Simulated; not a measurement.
Start of a relaxation of (SrTiO3)1/(KTaO3)4 cubic perovskite (001) superlattice on KTaO3 (untilted, as the cell's symmetry holds it, where a distortion can lie lower):

```xyz
25
Lattice="4.0246 0.0000 0.0000 0.0000 4.0246 0.0000 0.0000 0.0000 19.9702" Properties=species:S:1:pos:R:3 pbc="T T T"
Sr     0.0000     0.0000     0.0000
O      2.0123     2.0123     0.0000
Ti     2.0123     2.0123     1.9359
O      2.0123     0.0000     1.9359
O      0.0000     2.0123     1.9359
K      0.0000     0.0000     3.9100
O      2.0123     2.0123     3.9100
Ta     2.0123     2.0123     5.9223
O      2.0123     0.0000     5.9223
O      0.0000     2.0123     5.9223
K      0.0000     0.0000     7.9346
O      2.0123     2.0123     7.9346
Ta     2.0123     2.0123     9.9469
O      2.0123     0.0000     9.9469
O      0.0000     2.0123     9.9469
K      0.0000     0.0000    11.9592
O      2.0123     2.0123    11.9592
Ta     2.0123     2.0123    13.9715
O      2.0123     0.0000    13.9715
O      0.0000     2.0123    13.9715
K      0.0000     0.0000    15.9838
O      2.0123     2.0123    15.9838
Ta     2.0123     2.0123    17.9961
O      2.0123     0.0000    17.9961
O      0.0000     2.0123    17.9961
```

Method: PBE (plane waves to 420 eV, PAW). No spin–orbit coupling; the runs are not spin-polarised. Its k-point mesh 9×9×2, Fermi–Dirac width 0.05 eV.

Held fixed: cell quantities a, b, angles; free forces relaxed under 0.02 eV/Å.

**Question.** What does it relax into, and how much energy is released?

**Answer.** The energy falls by 0.687 eV, and the end has space group P4mm, which the start had and the run cannot lower.

```xyz
25
Lattice="4.0246 0.0000 0.0000 0.0000 4.0246 0.0000 0.0000 0.0000 20.0483" Properties=species:S:1:pos:R:3 pbc="T T T"
Sr     0.0000     0.0000     0.1864
O      2.0123     2.0123    -0.0473
Ti     2.0123     2.0123     2.0227
O      2.0123     0.0000     1.8650
O      0.0000     2.0123     1.8650
K      0.0000     0.0000     3.8948
O      2.0123     2.0123     3.9552
Ta     2.0123     2.0123     5.9262
O      2.0123     0.0000     5.9650
O      0.0000     2.0123     5.9650
K      0.0000     0.0000     7.9554
O      2.0123     2.0123     7.9848
Ta     2.0123     2.0123     9.9551
O      2.0123     0.0000     9.9959
O      0.0000     2.0123     9.9959
K      0.0000     0.0000    11.9854
O      2.0123     2.0123    12.0142
Ta     2.0123     2.0123    13.9858
O      2.0123     0.0000    14.0260
O      0.0000     2.0123    14.0260
K      0.0000     0.0000    16.0022
O      2.0123     2.0123    16.0428
Ta     2.0123     2.0123    18.0350
O      2.0123     0.0000    18.0932
O      0.0000     2.0123    18.0932
```
